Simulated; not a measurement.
Here is the system:

End structure of O on monolayer 1H WS2, one in a 3x3 cell, started at the site 'bridge S-S (span 3.2 Å)':

```yaml
crystal:
  lattice:
    - [9.56220, 0.00000, 0.00000]
    - [-4.78110, 8.28111, 0.00000]
    - [0.00000, 0.00000, 22.50000]
  atoms:
    - { symbol: W, position: [0.10435, 0.21547, 0.49987] }
    - { symbol: W, position: [0.10434, 0.55555, 0.49988] }
    - { symbol: W, position: [0.10775, 0.88720, 0.50029] }
    - { symbol: W, position: [0.43972, 0.22018, 0.50038] }
    - { symbol: W, position: [0.44444, 0.55556, 0.50000] }
    - { symbol: W, position: [0.43973, 0.88622, 0.50038] }
    - { symbol: W, position: [0.77369, 0.22019, 0.50036] }
    - { symbol: W, position: [0.77270, 0.55216, 0.50031] }
    - { symbol: W, position: [0.77270, 0.88721, 0.50031] }
    - { symbol: S, position: [0.21772, 0.10872, 0.57040] }
    - { symbol: S, position: [0.21756, 0.44210, 0.56591] }
    - { symbol: S, position: [0.21773, 0.77567, 0.57040] }
    - { symbol: S, position: [0.55107, 0.10887, 0.57010] }
    - { symbol: S, position: [0.55122, 0.44211, 0.57045] }
    - { symbol: S, position: [0.55122, 0.77578, 0.57045] }
    - { symbol: S, position: [0.88425, 0.10877, 0.57039] }
    - { symbol: S, position: [0.88424, 0.44215, 0.57039] }
    - { symbol: S, position: [0.88440, 0.77553, 0.56998] }
    - { symbol: S, position: [0.21865, 0.10803, 0.43004] }
    - { symbol: S, position: [0.21783, 0.44225, 0.43169] }
    - { symbol: S, position: [0.21865, 0.77728, 0.43004] }
    - { symbol: S, position: [0.55102, 0.10885, 0.43075] }
    - { symbol: S, position: [0.55184, 0.44133, 0.43009] }
    - { symbol: S, position: [0.55184, 0.77718, 0.43010] }
    - { symbol: S, position: [0.88262, 0.10800, 0.43004] }
    - { symbol: S, position: [0.88262, 0.44129, 0.43004] }
    - { symbol: S, position: [0.88435, 0.77551, 0.43075] }
    - { symbol: O, position: [0.21716, 0.44186, 0.63207] }
```

Model: 28-atom slab, 2x2x1 mesh, Fermi-Dirac 0.01 eV, dipole correction, 1 atoms held, the rest relaxed; no symmetry held; spin-polarised, no spin-orbit, no U, no dispersion correction. The starting moment vanished. At the end it is bonded to S. In PBE it is, or lies within 0.03 eV of, the lowest of the starts that converged.

A negative adsorption energy means that the adsorbate is more stable on the surface than in its reference.

Question: Predict the change of the step from the bottom to the top vacuum level, against the clean slab from PBE.

Answer: 0.54 eV

Question: What is the computed adsorption energy against ½ O2(g) (PBE)?

Answer: -0.33 eV
